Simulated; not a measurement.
## Short convergence ladders for a (111) slab of Ge (cut from a parent of space group no. 227; 6 atoms in the cell)

```
CELL_PARAMETERS angstrom
      4.02081     0.00000     0.00000
      2.01041     3.48213     0.00000
      0.00000     0.00000    23.02820
ATOMIC_POSITIONS crystal
  Ge 0.25000 0.25000 0.30397
  Ge 0.25000 0.25000 0.41090
  Ge 0.58333 0.58333 0.44654
  Ge 0.58333 0.58333 0.55346
  Ge 0.91667 0.91667 0.58910
  Ge 0.91667 0.91667 0.69603
```

The cut runs through the closely spaced double layers: each outermost atom keeps one of its four bonds. The usual (111) face of Ge, cut between the double layers, breaks only one bond per surface atom and is lower in energy.

Base method: PBE, PAW files (plane waves).

Base settings: basis.ecutwfc = 420 eV; kpoints.mp_grid.grid = 7 7 1; hamiltonian.xc = pbe; hamiltonian.pseudopotentials = {kind: paw} (the program's default PAW files); scf.occupations.method = fermi_dirac; scf.occupations.width = 0.01 eV.

The count of work is k-points × plane waves × bands × iterations; it is no time. 

**The vacuum**

The mesh stays at the base's, so the ladder's end is converged at best in this setting alone.

Only quantities that move along the ladder and can be compared are tabulated.

| vacuum between outermost atoms (Å) | free energy less the last step's (meV/atom) | largest difference of a force vector from the last step's (eV/Å) | count of work / last |
|---|---|---|---|
| 3.0 | -26.75 | 0.406 | 0.31 |
| 4.0 | -11.67 | 0.146 | 0.33 |
| 5.0 | -5.10 | 0.058 | 0.36 |
| 6.0 | -2.14 | 0.024 | 0.38 |
| 7.0 | -0.83 | 0.010 | 0.41 |
| 8.0 | -0.29 | 0.004 | 0.43 |
| 10.0 | -0.03 | 0.001 | 0.49 |
| 12.0 | 0.00 | 0.000 | 0.54 |
| 14.0 | 0.00 | 0.000 | 0.59 |
| 17.0 | 0.00 | 0.000 | 0.66 |
| 20.0 | 0.00 | 0.000 | 0.74 |
| 25.0 | 0.00 | 0.000 | 0.87 |
| 30.0 | 0.00 | 0.000 | 1.0 |

Smallest vacuum between outermost atoms (Å) that holds the forces within 0.005 eV/Å of the last step, with all finer ones: 8.0, at 0.43 of the last step's count of work; the step before is off by 0.010 eV/Å.

Smallest vacuum between outermost atoms (Å) that holds the free energy within 1 meV/atom of the last step, with all finer ones: 7.0, at 0.41 of the last step's count of work; the step before is off by 2.1 meV/atom.

**The plane-wave cutoff**

The mesh stays at the base's, so the ladder's end is converged at best in this setting alone.

Only quantities that move along the ladder and can be compared are tabulated.

| basis.ecutwfc | free energy less the last step's (meV/atom) | largest difference of a force vector from the last step's (eV/Å) | count of work / last |
|---|---|---|---|
| 210 eV | 2764.48 | 0.098 | 0.11 |
| 250 eV | 524.09 | 0.074 | 0.16 |
| 295 eV | 65.42 | 0.004 | 0.21 |
| 355 eV | 4.24 | 0.006 | 0.27 |
| 420 eV | 0.72 | 0.000 | 0.35 |
| 505 eV | 0.17 | 0.000 | 0.47 |
| 630 eV | 0.09 | 0.000 | 0.65 |
| 840 eV | 0.00 | 0.000 | 1.0 |

Coarsest basis.ecutwfc that holds the free energy within 5 meV/atom of the last step, with all finer ones: 355 eV, at 0.27 of the last step's count of work; the step before is off by 65 meV/atom.

Coarsest basis.ecutwfc that holds the forces within 0.02 eV/Å of the last step, with all finer ones: 295 eV, at 0.21 of the last step's count of work; the step before is off by 0.074 eV/Å.

**The depth of the relaxed slab**

On the (111) slab of Ge (cut from a parent of space group no. 227; 2 atoms in the cell), and deeper slabs.

In this ladder: relax = atoms; relax.f_tol = 0.02 eV/Å.

The surface energies are not those of the usual (111) face, which breaks fewer bonds.

Surface energy = (E_slab − N e_bulk)/2A, with e_bulk from the bulk crystal on its finest mesh (256 k-points); errors per atom of slab and bulk, whose meshes differ, grow with N.

The mesh stays at the base's, so the ladder's end is converged at best in this setting alone.

Only quantities that move along the ladder and can be compared are tabulated.

```tsv
atoms	surface energy (J/m²)	relaxation steps
2	1.810	3
4	1.851	5
8	1.811	4
10	1.800	5
```

Smallest size that holds the surface energy within 0.02 J/m²: not settled: the last two steps still differ by 0.011 J/m², over half the tolerance, so the ladder does not show it.

On the base run: the starting cell has typed, rounded lattice constants, without a prior relaxation at this level. The slab is cut from that crystal, and its faces are unrelaxed. Its lattice was rescaled by up to half a per cent. Spin polarisation is off, though cut faces can carry moments; the slab shows no gap.

Keys are those of the program.
